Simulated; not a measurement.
**S interstitial (BeS (F-43m) host)**

Computed with PBE, PAW (plane waves to 420 eV). A supercell of 64 sites (2×2×2 repeats of a cell of 8 atoms) was used; the energies come from a 2×2×2 shifted sampling of its zone. Site at the start: void with 4Be nearest. Finite-size correction: monopole term and site-potential alignment. Dielectric constants: PBE linear response of the host. Host gap at this level: 3.15 eV. These values are not converged in cell size to better than tenths of an eV. The semilocal functional narrows the gap, so deep levels can fall outside it. Spin–orbit coupling is left out. Each state is the lowest found from its start.

Formation energies E_f are given with the Fermi level at the valence-band maximum. Chemical conditions: Be-rich (Δμ(S) = -2.15 eV; only phases computed here count, gases as isolated molecules at 0 K); S-rich (Δμ(S) = 0.00 eV; only phases computed here count, gases as isolated molecules at 0 K). Reference phases: S: S8 molecule in a box.

The name describes the start; the neighbours show where the atoms ended.

Charges with a result: +1, 0, −1, −2. Others weren't obtained, and one of them could lie lower, also by skipping a charge.

```
charge         moment (μB)  largest move off a lattice site (Å)  neighbours of the last S atom of the defect at the end (Å)  image correction with alignment (eV)  E_f, Be-rich (eV)  E_f, S-rich (eV)
------  ------------------  -----------------------------------  ----------------------------------------------------------  ------------------------------------  -----------------  ----------------
+1                     1.0                                 0.98           S 1.97, Be 2.01, Be 2.14, S 2.73, Be 2.89, S 2.96                                  0.49               5.83              3.68
0       not spin-polarised                                 1.01           Be 1.98, S 2.00, Be 2.06, S 2.74, Be 2.77, S 2.93                                  0.00               6.16              4.01
−1*                    1.0                                 1.09  Be 1.95, Be 1.97, S 2.17, S 2.79, S 2.84, Be 2.90, Be 2.97                                     –                  –                 –
−2      not spin-polarised                                 0.32                          Be 2.01, Be 2.01, Be 2.01, Be 2.01                                  0.51              12.61             10.46
```

* At this level the carrier isn't localised at the defect: at charge −1 electrons occupy the conduction band. Such a state is shallow or no state of the defect, and this cell gives it no level.

Transition levels above the valence-band maximum: ε(+1/0) = 0.33 eV. With a charge missing or unsettled, these needn't be thermodynamic levels.

Flagged in the runs: a doubtful potential alignment, a strain field that reaches the edge of the cell.
